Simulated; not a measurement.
FeBr₃ (R-3, No. 148; cell taken from a computed entry)

The numbers are results of r²SCAN (plane waves, PAW), not measurements.

Settings: plane-wave cutoff 500 eV, 8×8×8 k mesh, Fermi–Dirac smearing 0.05 eV, spin-polarised start, scalar-relativistic PAW data made under PBE.

Cell (relaxed at this level):

```
CELL_PARAMETERS angstrom
      3.24253     1.87207     6.41213
     -3.24253     1.87207     6.41213
      0.00000    -3.74415     6.41213
ATOMIC_POSITIONS crystal
  Fe 0.33359 0.33359 0.33359
  Fe 0.66641 0.66641 0.66641
  Br 0.71814 0.43486 0.07588
  Br 0.28186 0.56514 0.92412
  Br 0.07588 0.71814 0.43486
  Br 0.92412 0.28186 0.56514
  Br 0.43486 0.07588 0.71814
  Br 0.56514 0.92412 0.28186
```

```json
{
  "band_gap": "0.98 eV (on the SCF k mesh)"
}
```

Note: the run is ferromagnetic with high-spin Fe (10 μB per cell of two Fe), an order that was assumed, not searched for or taken from measurement; a magnet's gap depends somewhat on the PAW data; the relaxation could not lower the start's symmetry, so the cell can be a saddle point above a distorted one; the cell has widely spaced layers and the level no dispersion term, so their spacing and the moduli can rest on weak binding.

Spin–orbit coupling is not included.
